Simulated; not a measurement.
A periodic model of amorphous In21Ga21Zn21O82:

```yaml
crystal:
  lattice:
    - [12.39116, 0.00000, 0.00000]
    - [0.00000, 12.39116, 0.00000]
    - [0.00000, 0.00000, 12.39116]
  atoms:
    - { symbol: In, position: [0.68856, 0.01309, 0.73791] }
    - { symbol: In, position: [0.09868, 0.61281, 0.74893] }
    - { symbol: In, position: [0.20528, 0.88555, 0.56424] }
    - { symbol: In, position: [0.79952, 0.79680, 0.03853] }
    - { symbol: In, position: [0.03198, 0.34912, 0.79135] }
    - { symbol: In, position: [0.25227, 0.60835, 0.52381] }
    - { symbol: In, position: [0.12124, 0.19522, 0.57481] }
    - { symbol: In, position: [0.89125, 0.02958, 0.91663] }
    - { symbol: In, position: [0.85888, 0.21107, 0.62509] }
    - { symbol: In, position: [0.28035, 0.72635, 0.09082] }
    - { symbol: In, position: [0.11469, 0.47085, 0.23573] }
    - { symbol: In, position: [0.47237, 0.14167, 0.28231] }
    - { symbol: In, position: [0.83017, 0.56546, 0.68358] }
    - { symbol: In, position: [0.65322, 0.03625, 0.06283] }
    - { symbol: In, position: [0.38185, 0.35892, 0.45625] }
    - { symbol: In, position: [0.95575, 0.27417, 0.34913] }
    - { symbol: In, position: [0.72636, 0.25192, 0.86645] }
    - { symbol: In, position: [0.54294, 0.52413, 0.59910] }
    - { symbol: In, position: [0.35001, 0.99087, 0.08412] }
    - { symbol: In, position: [0.60219, 0.41449, 0.28142] }
    - { symbol: In, position: [0.89841, 0.80946, 0.27134] }
    - { symbol: Ga, position: [0.36677, 0.76518, 0.73896] }
    - { symbol: Ga, position: [0.47594, 0.76346, 0.51563] }
    - { symbol: Ga, position: [0.00954, 0.66325, 0.06248] }
    - { symbol: Ga, position: [0.35265, 0.99944, 0.71265] }
    - { symbol: Ga, position: [0.47053, 0.59548, 0.90465] }
    - { symbol: Ga, position: [0.39153, 0.48937, 0.11182] }
    - { symbol: Ga, position: [0.43141, 0.34941, 0.82898] }
    - { symbol: Ga, position: [0.52246, 0.85435, 0.93516] }
    - { symbol: Ga, position: [0.96699, 0.96305, 0.65174] }
    - { symbol: Ga, position: [0.03639, 0.26794, 0.05645] }
    - { symbol: Ga, position: [0.77618, 0.90302, 0.49223] }
    - { symbol: Ga, position: [0.13844, 0.71019, 0.34763] }
    - { symbol: Ga, position: [0.66806, 0.68438, 0.36079] }
    - { symbol: Ga, position: [0.91404, 0.73750, 0.83116] }
    - { symbol: Ga, position: [0.29032, 0.27486, 0.06469] }
    - { symbol: Ga, position: [0.53900, 0.71781, 0.11592] }
    - { symbol: Ga, position: [0.64668, 0.77082, 0.71754] }
    - { symbol: Ga, position: [0.82772, 0.55100, 0.21559] }
    - { symbol: Ga, position: [0.47555, 0.11154, 0.85289] }
    - { symbol: Ga, position: [0.23201, 0.93620, 0.28653] }
    - { symbol: Ga, position: [0.01904, 0.45620, 0.52479] }
    - { symbol: Zn, position: [0.97131, 0.72282, 0.52185] }
    - { symbol: Zn, position: [0.52553, 0.89462, 0.28440] }
    - { symbol: Zn, position: [0.89488, 0.06748, 0.17821] }
    - { symbol: Zn, position: [0.18147, 0.17711, 0.27325] }
    - { symbol: Zn, position: [0.57567, 0.00271, 0.50935] }
    - { symbol: Zn, position: [0.19089, 0.49676, 0.97159] }
    - { symbol: Zn, position: [0.77575, 0.44654, 0.47866] }
    - { symbol: Zn, position: [0.58464, 0.22659, 0.57835] }
    - { symbol: Zn, position: [0.72583, 0.17129, 0.37313] }
    - { symbol: Zn, position: [0.30839, 0.48699, 0.72486] }
    - { symbol: Zn, position: [0.33904, 0.12902, 0.49189] }
    - { symbol: Zn, position: [0.52046, 0.27113, 0.05001] }
    - { symbol: Zn, position: [0.14570, 0.87241, 0.85372] }
    - { symbol: Zn, position: [0.88662, 0.48023, 0.93456] }
    - { symbol: Zn, position: [0.42160, 0.61349, 0.33505] }
    - { symbol: Zn, position: [0.29426, 0.26275, 0.72774] }
    - { symbol: Zn, position: [0.65691, 0.47560, 0.03266] }
    - { symbol: Zn, position: [0.16527, 0.11659, 0.87649] }
    - { symbol: Zn, position: [0.01629, 0.02074, 0.41649] }
    - { symbol: Zn, position: [0.08867, 0.93313, 0.08022] }
    - { symbol: Zn, position: [0.78787, 0.27333, 0.12661] }
    - { symbol: O, position: [0.13980, 0.21883, 0.75323] }
    - { symbol: O, position: [0.75258, 0.42916, 0.16034] }
    - { symbol: O, position: [0.06396, 0.00404, 0.92824] }
    - { symbol: O, position: [0.37395, 0.85386, 0.61039] }
    - { symbol: O, position: [0.68962, 0.88354, 0.61740] }
    - { symbol: O, position: [0.16988, 0.21327, 0.00533] }
    - { symbol: O, position: [0.89814, 0.54606, 0.52601] }
    - { symbol: O, position: [0.30086, 0.88893, 0.80321] }
    - { symbol: O, position: [0.93767, 0.97137, 0.29247] }
    - { symbol: O, position: [0.02588, 0.42195, 0.37947] }
    - { symbol: O, position: [0.08325, 0.17376, 0.40001] }
    - { symbol: O, position: [0.37819, 0.96996, 0.25813] }
    - { symbol: O, position: [0.56166, 0.63483, 0.45582] }
    - { symbol: O, position: [0.88271, 0.25591, 0.79008] }
    - { symbol: O, position: [0.25844, 0.41124, 0.13312] }
    - { symbol: O, position: [0.44118, 0.45523, 0.32879] }
    - { symbol: O, position: [0.14992, 0.61146, 0.07614] }
    - { symbol: O, position: [0.06942, 0.73005, 0.87469] }
    - { symbol: O, position: [0.17810, 0.46875, 0.81829] }
    - { symbol: O, position: [0.27770, 0.26860, 0.56456] }
    - { symbol: O, position: [0.61145, 0.87808, 0.81568] }
    - { symbol: O, position: [0.66311, 0.21189, 0.05530] }
    - { symbol: O, position: [0.35732, 0.71063, 0.43804] }
    - { symbol: O, position: [0.36932, 0.49448, 0.57436] }
    - { symbol: O, position: [0.72929, 0.53786, 0.34123] }
    - { symbol: O, position: [0.83759, 0.19536, 0.25787] }
    - { symbol: O, position: [0.43033, 0.81730, 0.06562] }
    - { symbol: O, position: [0.57107, 0.74177, 0.25856] }
    - { symbol: O, position: [0.98976, 0.70346, 0.35965] }
    - { symbol: O, position: [0.81611, 0.28817, 0.46661] }
    - { symbol: O, position: [0.98215, 0.09354, 0.56887] }
    - { symbol: O, position: [0.17715, 0.03704, 0.18402] }
    - { symbol: O, position: [0.47915, 0.49421, 0.79339] }
    - { symbol: O, position: [0.58464, 0.02620, 0.21876] }
    - { symbol: O, position: [0.95088, 0.50174, 0.78483] }
    - { symbol: O, position: [0.09679, 0.90875, 0.69556] }
    - { symbol: O, position: [0.32448, 0.11537, 0.82381] }
    - { symbol: O, position: [0.88988, 0.64270, 0.96647] }
    - { symbol: O, position: [0.39267, 0.17059, 0.11547] }
    - { symbol: O, position: [0.39151, 0.34607, 0.97712] }
    - { symbol: O, position: [0.52424, 0.70121, 0.65409] }
    - { symbol: O, position: [0.27099, 0.65358, 0.70662] }
    - { symbol: O, position: [0.49089, 0.00995, 0.96857] }
    - { symbol: O, position: [0.76993, 0.78942, 0.39391] }
    - { symbol: O, position: [0.72742, 0.04342, 0.46641] }
    - { symbol: O, position: [0.57890, 0.61171, 0.01070] }
    - { symbol: O, position: [0.92245, 0.88374, 0.52864] }
    - { symbol: O, position: [0.40421, 0.62743, 0.17747] }
    - { symbol: O, position: [0.72029, 0.07970, 0.89587] }
    - { symbol: O, position: [0.20149, 0.57228, 0.34453] }
    - { symbol: O, position: [0.49528, 0.12960, 0.47579] }
    - { symbol: O, position: [0.86479, 0.02296, 0.73994] }
    - { symbol: O, position: [0.69415, 0.18062, 0.67661] }
    - { symbol: O, position: [0.34425, 0.56860, 0.98389] }
    - { symbol: O, position: [0.02210, 0.39117, 0.96965] }
    - { symbol: O, position: [0.78960, 0.69647, 0.18555] }
    - { symbol: O, position: [0.22768, 0.87945, 0.02399] }
    - { symbol: O, position: [0.97026, 0.54829, 0.16945] }
    - { symbol: O, position: [0.26087, 0.05034, 0.60129] }
    - { symbol: O, position: [0.45461, 0.73598, 0.85861] }
    - { symbol: O, position: [0.16607, 0.95821, 0.41644] }
    - { symbol: O, position: [0.75589, 0.68679, 0.77365] }
    - { symbol: O, position: [0.07327, 0.29567, 0.20303] }
    - { symbol: O, position: [0.32548, 0.21108, 0.34819] }
    - { symbol: O, position: [0.60542, 0.25013, 0.30628] }
    - { symbol: O, position: [0.52780, 0.41925, 0.12301] }
    - { symbol: O, position: [0.53415, 0.36031, 0.53120] }
    - { symbol: O, position: [0.85881, 0.85911, 0.89336] }
    - { symbol: O, position: [0.98291, 0.80698, 0.11116] }
    - { symbol: O, position: [0.95727, 0.70003, 0.68508] }
    - { symbol: O, position: [0.81298, 0.97363, 0.07944] }
    - { symbol: O, position: [0.14043, 0.74031, 0.50284] }
    - { symbol: O, position: [0.12817, 0.52183, 0.59989] }
    - { symbol: O, position: [0.70329, 0.47909, 0.61734] }
    - { symbol: O, position: [0.74545, 0.41061, 0.92450] }
    - { symbol: O, position: [0.49970, 0.05046, 0.71538] }
    - { symbol: O, position: [0.91700, 0.17614, 0.04836] }
    - { symbol: O, position: [0.63282, 0.83180, 0.04319] }
    - { symbol: O, position: [0.20565, 0.79357, 0.24289] }
    - { symbol: O, position: [0.00522, 0.32590, 0.60517] }
    - { symbol: O, position: [0.54087, 0.87259, 0.43958] }
    - { symbol: O, position: [0.54488, 0.24605, 0.86320] }
```

Method: PBE, scalar-relativistic without spin-orbit coupling (plane waves to 420 eV, PAW). Neutral PBE cell, which sets pressure and energy (the geometry was relaxed at the zone centre alone): sampling: a 2×2×2 Γ-centred mesh; Fermi-Dirac width 0.02 eV; no spin polarisation. The usual formal charges leave 4 electrons over, so the level spacing at the Fermi energy parts defect or band states and needn't be the band gap.

Preparation: random packing, an ab initio melt and quench, and a relaxation. The hot cell started wider than the set density and was brought back towards it in steps. It is a model cell: composition and starting density were chosen by hand, and all elements were melted together. No dispersion term was used. Its density started from a set value of 6.02 and ended at 5.73 g/cm³. The quench (nominally 190 K/ps over its main leg) was far faster than any real one, so the model tends to hold more defects than a real film. Values belong to this one cell and scatter from quench to quench. The volume was free in the relaxation, at fixed shape.

Q: Give the pressure, the energy against reference phases and the spacing of the highest filled and lowest empty levels.

A: 
```json
{
  "Pressure on a 2×2×2 Γ-centred mesh": "0.08 GPa",
  "Largest force and stress component on that mesh (the relaxation ran on the zone centre alone)": "0.09 eV/Å and 0.8 GPa",
  "Energy relative to spinel ZnGa2O4 + bixbyite In2O3 + wurtzite ZnO + tetragonal indium (lowest mix at this level among the phases computed, not always the ambient ones)": "16.1 kJ/mol-atom",
  "Level spacing at the Fermi energy on a 2×2×2 Γ-centred mesh (PBE)": "within the smearing (under twice its width)"
}
```

Q: At PBE and the zone centre, how localised are the states just below and above the Fermi level (participation number: the atoms over which a state spreads)?

A: The highest filled state is spread over 51.4 atoms' worth, largest on Ga28, with weights by element (charge in smoothed Voronoi cells) O 0.50, Zn 0.19, Ga 0.16. The lowest empty state is spread over 43.6 atoms' worth, largest on In19, with weights by element (charge in smoothed Voronoi cells) O 0.58, In 0.26, Zn 0.10.

The spare electrons fill defect levels or the bottom of the conduction band, and on the 2×2×2 mesh the levels at the Fermi energy are partly filled. At the zone centre alone the highest filled and lowest empty levels lie 1.53 eV apart, so that one point hides the partial filling.

Cut-offs for bonds: In-In 3.12 Å, In-Ga 2.90 Å, In-Zn 2.90 Å, In-O 2.84 Å, Ga-Ga 2.68 Å, Ga-Zn 2.68 Å, Ga-O 2.44 Å, Zn-Zn 2.68 Å, Zn-O 2.58 Å, O-O 1.58 Å. Two cations that share two anions don't count as bonded, nor two that share one unless they lie closer than In-In 3.04 Å, In-Ga 2.82 Å, In-Zn 2.82 Å, Ga-Ga 2.61 Å, Ga-Zn 2.61 Å, Zn-Zn 2.61 Å.
